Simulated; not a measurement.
Start from WSe₂ in the 2H-MoS2 type structure (space group P6_3/mmc, No. 194; a = 3.230 Å, c = 12.411 Å; layered, stacked along the Cartesian z axis).

One thing is altered: every Se is replaced by S, then cell and atoms are relaxed.

Levels (PAW, earlier PAW set): PBEsol-D3(BJ) (420 eV, no SOC); r2SCAN (500 eV, no SOC); HSE06 (420 eV, without spin-orbit coupling); PBEsol+SOC (420 eV, with spin-orbit coupling).

One geometry, relaxed with PBEsol-D3(BJ), under each level:

Notes on the quantities. electron mass: principal values; hole mass: principal values.

The valence-band top lists the three highest levels at Γ (Kramers pairs under SOC), from the VBM.

```json
[
 {"level": "PBEsol-D3(BJ)", "band gap": "0.66 eV", "lowest conduction level above the VBM at special points": "K 1.26 eV; H 1.26 eV; A 2.19 eV; Γ 2.20 eV", "valence-band top at Γ": "0.00, -1.26, -1.60 eV", "electron mass": "0.39, 0.45, 0.47 mₑ (off the special points)", "hole mass": "0.46, 0.46, 0.96 mₑ (at Γ)"},
 {"level": "r2SCAN", "band gap": "0.81 eV", "lowest conduction level above the VBM at special points": "K 1.37 eV; H 1.37 eV; A 2.34 eV; Γ 2.31 eV", "valence-band top at Γ": "–", "electron mass": "–", "hole mass": "–"},
 {"level": "HSE06", "band gap": "1.19 eV", "lowest conduction level above the VBM at special points": "K 1.74 eV; H 1.74 eV; A 2.86 eV; Γ 2.81 eV", "valence-band top at Γ": "–", "electron mass": "–", "hole mass": "–"},
 {"level": "PBEsol+SOC", "band gap": "0.62 eV", "lowest conduction level above the VBM at special points": "K 1.13 eV; H 1.19 eV; A 2.11 eV; Γ 2.05 eV", "valence-band top at Γ": "0.00, -1.29, -1.56 eV", "electron mass": "0.40, 0.45, 0.47 mₑ (off the special points)", "hole mass": "0.46, 0.46, 0.94 mₑ (at Γ)"}
]
```

Single points use the geometry relaxed with PBEsol-D3(BJ). HSE06 gaps are upper bounds (no full band path). Differences between runs with and without spin-orbit coupling are approximate. With W present, leaving out spin-orbit coupling can change the band edges. Effective masses come from finite differences of ±0.01 Å⁻¹. Stability against distortions was not tested.
